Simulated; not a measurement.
End structure of the (10-11) surface of WC-type WN in its 1x1 cell (cut with top plane N, bottom plane W), outermost plane spacing 0.31 Å in the ideal cut:

```
CELL_PARAMETERS angstrom
      2.86804     0.00000     0.00000
     -1.43402     3.82030     0.00000
      0.00000     0.00000    26.00000
ATOMIC_POSITIONS crystal
  W  0.15492 0.30996 0.31825
  N  0.87609 0.75234 0.32328
  W  0.43857 0.87720 0.38488
  N  0.14972 0.29943 0.39856
  W  0.72269 0.44543 0.45865
  N  0.43547 0.87107 0.46936
  W  0.01062 0.02134 0.53023
  N  0.72527 0.45043 0.54273
  W  0.29182 0.58357 0.60365
  N  0.00608 0.01197 0.61462
  W  0.58523 0.17034 0.67271
  N  0.28347 0.56684 0.68307
```

Set-up: 12 atoms, N6W6, 9.8 Å thick at the start (thin: gaps and levels are the slab's own); mesh 14x10x1; 0.1 eV smearing; dipole correction on; all atoms relaxed; held to the part of the start's symmetry that mesh and held atoms allow; no spin, no spin-orbit, no U.

Problem. Estimate the work function of the top face that PBE returns for this input.

Solution. 4.47 eV

Problem. What is the computed surface energy (mean of two unlike faces) (PBE)?

Solution. 1.42 J/m²
